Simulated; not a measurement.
**Pressure series in LiCl**

The parent structure is LiCl in the rock salt structure (space group Fm-3m, No. 225).

```cif
data_Cl4Li4
_chemical_formula_sum 'Li4 Cl4'
_space_group_name_H-M_alt 'Fm-3m'
_space_group_IT_number 225
_space_group_name_Hall '-F 4 2 3'
_cell_length_a 5.15037
_cell_length_b 5.15037
_cell_length_c 5.15037
_cell_angle_alpha 90.000
_cell_angle_beta 90.000
_cell_angle_gamma 90.000
loop_
_atom_site_label
_atom_site_type_symbol
_atom_site_symmetry_multiplicity
_atom_site_Wyckoff_symbol
_atom_site_fract_x
_atom_site_fract_y
_atom_site_fract_z
_atom_site_occupancy
Li1 Li 4 a 0.00000 0.00000 0.00000 1
Cl1 Cl 4 b 0.50000 0.50000 0.50000 1
```
(The calculation used a cell of 2 atoms; values per cell refer to that cell.)

Cell and atoms are relaxed at each pressure.

Method: Kohn–Sham DFT with the PBE functional, run with PAW and 420 eV plane waves, no spin-orbit coupling.

```csv
change,electron mass,lattice parameter a
base,0.47 mₑ (at Γ),5.150 Å
pressure −2 GPa,0.46 mₑ (at Γ),5.278 Å
pressure −1 GPa,0.47 mₑ (at Γ),___
pressure 0.3 GPa,0.47 mₑ (at Γ),___
pressure 0.7 GPa,0.47 mₑ (at Γ),5.114 Å
pressure 1.5 GPa,0.47 mₑ (at Γ),5.077 Å
pressure 3 GPa,0.47 mₑ (at Γ),___
pressure 5 GPa,"1.1 mₑ along k, 0.33 mₑ across (at L)",4.947 Å
pressure 7.5 GPa,"1.1 mₑ along k, 0.32 mₑ across (at L)",4.874 Å
pressure 10 GPa,"1.1 mₑ along k, 0.31 mₑ across (at L)",4.813 Å
```

**Question.** Some entries are withheld; estimate them.

**Answer.** 
- pressure −1 GPa, lattice parameter a: 5.209 Å
- pressure 0.3 GPa, lattice parameter a: 5.134 Å
- pressure 3 GPa, lattice parameter a: 5.016 Å

The levels and masses belong to the bands next to the band gap. Load acts through the strain it causes; cell and atoms are relaxed under it. Effective masses come from finite differences of ±0.01 Å⁻¹. Along k means along the line from Γ to the band edge. No phonon test of stability was made. Competing high-pressure phases were not computed.
